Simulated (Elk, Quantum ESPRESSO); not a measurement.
An Elk input for a self-consistent single point of Mg (P-1, 2 atoms in the cell) (DFT, PBE, all-electron FP-LAPW, Elk's shipped species files, default APW+lo basis):

```
tasks
  0

xctype
  20

stype
  0

swidth
  0.00367493

maxscl
  100

avec
    6.0691769115   -0.0000000485    0.0000000000
   -3.0345884138    5.2560614097    0.0000000000
    0.0000000000    0.0000000000    9.8369032013

sppath
  './'

atoms
  1
  'Mg.in'
  2
  0.3302350000  0.6598340000  0.2512410000    0.0 0.0 0.0
  0.6697650000  0.3401660000  0.7487590000    0.0 0.0 0.0

ngridk
  12 12 7
```

Problem. Translate this input to Quantum ESPRESSO.

Solution. This is the input that was run; spellings and numerical settings could be chosen otherwise.

```fortran
&CONTROL
    calculation = 'scf'
    prefix = 'mg'
    outdir = './work'
    pseudo_dir = './'
    tprnfor = .true.
    tstress = .true.
/
&SYSTEM
    ibrav = 0
    nat = 2
    ntyp = 1
    ecutwfc = 35
    ecutrho = 280
    occupations = 'smearing'
    smearing = 'gauss'
    degauss = 0.0073499
/
&ELECTRONS
    conv_thr = 1e-8
    mixing_beta = 0.3
/
ATOMIC_SPECIES
Mg    24.3050  Mg.pbe-n-kjpaw_psl.0.3.0.UPF
ATOMIC_POSITIONS {angstrom}
Mg    0.0010213111    1.8352543696    1.3078262321
Mg    1.6048136889    0.9461336304    3.8976387679
K_POINTS {automatic}
12 12 7  0 0 0
CELL_PARAMETERS {angstrom}
   3.2116700000     0.0000000000     0.0000000000
  -1.6058350000     2.7813880000     0.0000000000
   0.0000000000     0.0000000000     5.2054650000
```

Basis, cutoffs, solver keys and any potentials are the target program's own. This input uses DFT, PBE, plane waves, SSSP 1.1.2 efficiency (PBE) pseudopotentials.

The starting cell comes from a database of computed structures (which also holds hypothetical and non-ambient phases and stackings), without a prior relaxation at this level. Its lattice was rescaled by a random factor within 2.5 % of one. For this run, on top of that: atoms moved at random.
